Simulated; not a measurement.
One structure in several materials: (110) film, 6 layers, bare, biaxial strain -3.0 %. Model cells with vacuum, each cut from its own PBE crystal and relaxed in the symmetry of the start; in-plane lattice held, smallest surface cell. Spin was allowed only where a name says so.

Candidates: NaF (rock salt); CaO (rock salt); PbTe (rock salt). Spin-orbit coupling is left out.

Q: Put the candidates in order of gap on the k-mesh, lowest first, for PBE.

A: PbTe (rock salt) (0.98 eV), CaO (rock salt) (2.1 eV), NaF (rock salt) (4.9 eV)
